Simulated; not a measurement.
## Unnamed-code run on Mg₆CrBi (Amm2, 8 atoms in the cell): self-consistent single point

Method: PBEsol, default PAW files made with PBE (plane waves; the unnamed code).

Input as run:

Unnamed-code input:
```yaml
crystal:
  lattice:
    - [5.20708000, 0.00000000, 0.00000000]
    - [0.00000000, 3.16968000, 5.51772000]
    - [0.00000000, -3.16968000, 5.51772000]
  atoms:
    - { symbol: Mg, position_ang: [2.60354000, 1.57869082, 4.59460544] }
    - { symbol: Mg, position_ang: [2.60354000, -1.57869082, 4.59460544] }
    - { symbol: Mg, position_ang: [0.00000000, 1.65393902, 6.42726096] }
    - { symbol: Mg, position_ang: [0.00000000, -1.65393902, 6.42726096] }
    - { symbol: Mg, position_ang: [0.00000000, 0.00000000, 3.64566796] }
    - { symbol: Mg, position_ang: [0.00000000, 0.00000000, 9.24582270] }
    - { symbol: Cr, position_ang: [2.60354000, -0.00000000, 1.84082175], spin: 3.0 }
    - { symbol: Bi, position_ang: [2.60354000, -0.00000000, 7.36582514] }
basis:
  ecutwfc: 30.9 Ry
kpoints:
  mp_grid: { grid: [5, 4, 4] }
hamiltonian:
  xc: pbesol
  pseudopotentials: { kind: paw }
magnetization:
  spin_polarized: true
scf:
  occupations: { method: cold, width: 0.01 Ry }
output:
  forces: true
  eigenvalues: true
  stress: true
```

Output (repeated stretches shortened):

```
WARN dft: RAYON_NUM_THREADS=1 ignored (pool sized by the plan → 1); use --threads N
Pseudopotentials: kind: paw
Pseudopotential: Mg, paw, valence charge 10
Pseudopotential: Cr, paw, valence charge 14
Pseudopotential: Bi, paw, valence charge 15
Crystal: 8 atoms, lattice volume = 182.137 Å³
Basis set: ecut = 420.4159175005146 eV, 3585 PW (Γ), exchange–correlation on 72×90×90 points (8 copies of the dense FFT grid, shifted against one another)
Bands: 56, of which v1, the nominal top of the filled ones, is band 45 counted from 1 (44 counted from 0)
Symmetry: 4 space group operations
Space group: Amm2 (ITA 38), of the structure as read, at distance tolerance 5.7e-5 Å
Magnetic group: BNS 38.187 (UNI 285), of the structure as read, at distance tolerance 5.7e-5 Å
k-points: 21 of 80 (time reversal used)
PAW frozen core: Mg, regenerated for the run's functional, and the local potential with it
PAW frozen core: Cr, regenerated for the run's functional, and the local potential with it
PAW frozen core: Bi, regenerated for the run's functional, and the local potential with it
Initial density: superposition of atomic densities (chi_scale 0.1, normalization cell, long waves kept (reshape's long-wave potential 0.02 eV rms))
Starting moments: Σ|m| = 3 μB on 1 of 8 sites
Initial wavefunctions: pseudopotential atomic-orbital guess
Eigensolver: davidson
Functional: x = pbesol(κ = 0.804, μ = 0.12345679012345678), c = pbesol(β = 0.046)
SCF iter   1: F=—  HF=-27063.673418 eV  |F-HF|=—  |Δ(HF+E_count)|=         —  Δρ=2.77e-2 (↑2.05e-2 ↓2.77e-2)  dr2=4.66e0  dr2_m=6.35e-1  M=3.850 μB ∫|m|=4.218 μB  β_m=0.30  ethr=3.10e-3  ⟨swp⟩=9.3  Hψ=10258  notcnv=0
Mixer restart at iter 1: flushing history
all-band conjugate gradients solve this SCF's bands
preconditioner: auto → Kerker (q_TF=auto, 2.421 Å⁻¹)
spin=Collinear: Kerker preconditioning applied to the charge; magnetization (m = ρ↑ − ρ↓) channel mixes plain (no charge-response kernel on spin).
SCF iter   2: F=—  HF=-27063.194719 eV  |F-HF|=—  |Δ(HF+E_count)|=   4.79e-1  Δρ=2.15e-2 (↑1.92e-2 ↓2.15e-2)  dr2=2.78e0  dr2_m=5.11e-1  M=4.018 μB ∫|m|=4.399 μB  β_m=0.56  ethr=3.10e-3  ⟨swp⟩=2.0  Hψ=3025  notcnv=0  defer=149
SCF iter   3: F=—  HF=-27062.539348 eV  |F-HF|=—  |Δ(HF+E_count)|=   6.55e-1  Δρ=9.68e-3 (↑9.68e-3 ↓3.69e-3)  dr2=4.10e-1  dr2_m=1.90e-2  M=4.143 μB ∫|m|=4.635 μB  β_m=0.53  ethr=3.10e-3  ⟨swp⟩=3.0  Hψ=3503  notcnv=0  defer=156
SCF iter   4: F=—  HF=-27062.488098 eV  |F-HF|=—  |Δ(HF+E_count)|=   5.13e-2  Δρ=1.63e-3 (↑1.63e-3 ↓1.61e-3)  dr2=4.08e-2  dr2_m=1.53e-3  M=4.211 μB ∫|m|=4.747 μB  β_m=0.71  ethr=4.60e-4  ⟨swp⟩=2.2  Hψ=4243  notcnv=0  defer=160
SCF iter   5: F=—  HF=-27062.475160 eV  |F-HF|=—  |Δ(HF+E_count)|=   1.29e-2  Δρ=9.78e-4 (↑9.78e-4 ↓5.16e-4)  dr2=9.05e-3  dr2_m=2.87e-4  M=4.185 μB ∫|m|=4.738 μB  β_m=0.81  ethr=4.58e-5  ⟨swp⟩=2.0  Hψ=2950  notcnv=0  defer=160
SCF iter   6: F=—  HF=-27062.472806 eV  |F-HF|=—  |Δ(HF+E_count)|=   2.35e-3  Δρ=2.10e-4 (↑1.71e-4 ↓2.10e-4)  dr2=3.80e-4  dr2_m=7.51e-6  M=4.184 μB ∫|m|=4.745 μB  β_m=0.91  ethr=1.02e-5  ⟨swp⟩=2.0  Hψ=2808  notcnv=0  defer=160
SCF iter   7: F=—  HF=-27062.472733 eV  |F-HF|=—  |Δ(HF+E_count)|=   7.29e-5  Δρ=4.42e-5 (↑4.42e-5 ↓3.62e-5)  dr2=8.64e-6  dr2_m=1.21e-6  M=4.181 μB ∫|m|=4.741 μB  β_m=0.95  ethr=4.27e-7  ⟨swp⟩=2.0  Hψ=3511  notcnv=0  defer=160
SCF iter   8: F=—  HF=-27062.457737 eV  |F-HF|=—  |Δ(HF+E_count)|=         —  Δρ=9.74e-5 (↑9.74e-5 ↓8.10e-5)  dr2=5.82e-5  dr2_m=6.05e-6  M=4.187 μB ∫|m|=4.745 μB  β_m=0.95  ethr=9.70e-9  ⟨swp⟩=2.0  Hψ=4034  notcnv=0  defer=160
Mixer restart at iter 8: flushing history
iteration 8: the input's own smearing fills from here on; a Gaussian of 0.13605693122994 eV has filled iterations ahead of it
SCF iter   9: F=—  HF=-27062.457746 eV  |F-HF|=—  |Δ(HF+E_count)|=   8.96e-6  S|Δr|=    0.00e0  Δρ=1.03e-4 (↑1.03e-4 ↓3.38e-5)  dr2=3.81e-5  dr2_m=3.41e-6  M=4.189 μB ∫|m|=4.746 μB  β_m=0.98  ethr=9.70e-9  ⟨swp⟩=2.1  Hψ=3835  notcnv=0  defer=160
SCF iter  10: F=—  HF=-27062.457761 eV  |F-HF|=—  |Δ(HF+E_count)|=   1.60e-5  S|Δr|=    0.00e0  Δρ=2.33e-4 (↑2.33e-4 ↓4.61e-5)  dr2=1.65e-4  dr2_m=1.52e-5  M=4.188 μB ∫|m|=4.745 μB  β_m=0.65  ethr=9.70e-9  ⟨swp⟩=2.2  Hψ=3845  notcnv=0  defer=160  recentre
SCF iter  11: F=—  HF=-27062.457742 eV  |F-HF|=—  |Δ(HF+E_count)|=   1.97e-5  S|Δr|=    0.00e0  Δρ=7.62e-6 (↑7.52e-6 ↓7.62e-6)  dr2=4.26e-7  dr2_m=3.33e-8  M=4.189 μB ∫|m|=4.746 μB  β_m=0.83  ethr=9.70e-9  ⟨swp⟩=2.0  Hψ=3830  notcnv=0  defer=160
SCF iter  12: F=-27062.457742 eV  HF=-27062.457742 eV  |F-HF|=2.19e-8  |Δ(HF+E_count)|=   2.90e-8  S|Δr|=    0.00e0  Δρ=3.62e-6 (↑3.62e-6 ↓1.69e-6)  dr2=3.92e-8  dr2_m=6.25e-9  M=4.189 μB ∫|m|=4.746 μB  ethr=1.12e-10  ⟨swp⟩=11.8  Hψ=10373  notcnv=0
SCF 1 converged in 12 iterations: F = -27062.457742 eV  dr2 = 3.92e-8
Stability not checked (fill_not_monotonic)
SCF converged after 12 iterations
Magnetization: 4.1894 μB (46.5947 up, 42.4053 down)
Absolute magnetization: 4.7490 μB (∫|ρ↑−ρ↓|, with the PAW one-centre terms)
Spin contamination: 0.3411 ħ² per cell (⟨S²⟩ above its minimum at these occupations)
Per-site moments (μB) at R_I (Å): [(-0.031426594555869006, 1.3024199265), (-0.031426594555870394, 1.3024199265), (0.004633005974698869, 1.2504863085000004), (0.004633005974699846, 1.2504863085000004), (0.0010725944175071854, 1.2902655593892052), [...]
Free energy (F): -27062.457742 eV
Harris-Foulkes:  -27062.457742 eV  (|F-HF|=2.19e-8)
Internal energy: -27062.459305 eV  (E = F + TS)
E sigma→0 (E₀):  -27062.458263 eV
Entropy (-TS):   0.001564 eV (0.195 meV/atom)
Fermi energy:    7.528926 eV
--- Per-component energies (eV) ---
  E_band       = -2471.253942
  E_kinetic    = 1094.469900
  E_local      = -12844.552203  (includes V_loc(G=0)·N_el)
  E_nonlocal   = 1226.037178
  E_hartree    = 4643.166283
  E_xc         = -455.283691
  E_vxc        = -537.439865  (∫ρ·V_xc dr)
  E_paw        = -13370.396245  (= ΣΔE_a)
  E_vpaw       = -696.111748  (= ΣTr[D̂ρ^β])
  E_aug_tail   = -0.000117  (compensation charges beyond the density's cutoff)
  E_ewald      = -7356.503336
  E_core_change = 0.602925  (= ΣΔE_core)
  E_smearing   = 0.001564  (= −TS)
  E_closure    = 0.000000  (closes the sum)
  Σ components = -27062.457742   (vs F -27062.457742, Δ=0.00e0)
--- Forces (eV/Å), atoms counted from 1 ---
  atom   1  Mg     0.00000000    -0.02188986    -0.00898620
  atom   2  Mg     0.00000000     0.02188986    -0.00898620
  atom   3  Mg     0.00000000     0.11090931    -0.01037288
  atom   4  Mg     0.00000000    -0.11090931    -0.01037288
  atom   5  Mg    -0.00000000    -0.00000000    -0.07220210
  atom   6  Mg     0.00000000    -0.00000000     0.08298369
  atom   7  Cr     0.00000000    -0.00000000    -0.00122533
  atom   8  Bi     0.00000000    -0.00000000     0.02914931
  max |Σ_I F_I| component: 1.26e-5 eV/Å
--- Stress (GPa, compression-positive) ---
       -2.045305       0.000000       0.000000
        0.000000      -0.920707      -0.000000
        0.000000      -0.000000      -1.615006
  P = ⅓ Tr σ = -1.5270 GPa (-15.270 kbar)
  The stress holds the Pulay correction. Without it, at fixed plane waves, as pw.x and ABINIT print it: P = -1.5378 GPa
--- Band table (eV; the first three rows and the last of 42) ---
  k-point 0 ↑: bands = ["-68.3574", "-68.2517", "-68.2505", "-68.1947", "-68.1936", "-67.9451", "-64.8733", "-36.3994", "-36.3569", "-36.3499", "-35.3099", "-35.3045", "-35.2882", "-35.2093", "-35.1965", "-35.1960", "-35.1948", "-35.1846", [...]
  k-point 1 ↑: bands = ["-68.3574", "-68.2516", "-68.2506", "-68.1945", "-68.1937", "-67.9451", "-64.8733", "-36.3994", "-36.3569", "-36.3498", "-35.3099", "-35.3042", "-35.2880", "-35.2076", "-35.1973", "-35.1963", "-35.1950", "-35.1840", [...]
  k-point 2 ↑: bands = ["-68.3573", "-68.2515", "-68.2507", "-68.1942", "-68.1941", "-67.9451", "-64.8733", "-36.3994", "-36.3569", "-36.3497", "-35.3099", "-35.3039", "-35.2877", "-35.2053", "-35.1993", "-35.1960", "-35.1953", "-35.1829", [...]
  k-point 20 ↓: bands = ["-68.3518", "-68.2524", "-68.2512", "-68.2028", "-68.2017", "-67.9467", "-61.1894", "-35.3057", "-35.2963", "-35.2800", "-35.2122", "-35.1984", "-35.1951", "-35.1932", "-35.1866", "-35.1780", "-35.1726", "-35.1629", [...]
```

The run converged in 12 iterations.

The starting cell comes from a database of computed structures (which also holds hypothetical and non-ambient phases and stackings), without a prior relaxation at this level. Spin-orbit coupling is off. With one magnetic atom in the cell only a parallel order is possible. The unnamed code's pressure includes its estimate of the finite-basis (Pulay) stress.
